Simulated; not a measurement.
Start from AlN in the wurtzite structure (space group P6_3mc, No. 186).

```xyz
4
Lattice="3.1298 0.0000 0.0000 -1.5649 2.7105 0.0000 0.0000 0.0000 5.0173" Properties=species:S:1:pos:R:3 pbc="T T T"
Al     1.5649     0.9035     0.0169
Al     0.0000     1.8070     2.5256
N      1.5649     0.9035     3.1199
N      0.0000     1.8070     0.6113
```

Cartesian axes are those of the cell as printed.

All numbers come from PBE, PAW, 420 eV (without spin-orbit coupling), earlier PAW set.

For the base:

The electron mass comes out as 0.28, 0.30, 0.30 mₑ (at Γ). The valence-band top at Γ is 0.00, -0.20, -0.20 eV and the pressure is 0.00 GPa. The band gap is 4.04 eV.

Now apply this change: uniaxial strain ε_zz = −3.17 %, all other strain components held at zero, atoms relaxed at fixed cell.

What happens to the electron mass, valence-band top at Γ, pressure and band gap?

The electron mass (principal values) becomes 0.30 mₑ (at Γ) (base: 0.28, 0.30, 0.30 mₑ (at Γ)); the valence-band top at Γ (three highest levels, from the VBM) becomes 0.00, -0.49, -0.49 eV (base: 0.00, -0.20, -0.20 eV); the pressure (mean of the normal stresses, compression positive) goes from zero to 6.13 GPa; the band gap grows by 0.09 eV, from 4.04 eV to 4.13 eV.

Effective masses come from finite differences of ±0.01 Å⁻¹. One number stands for values within 4 % of each other. Stability against distortions was not tested.
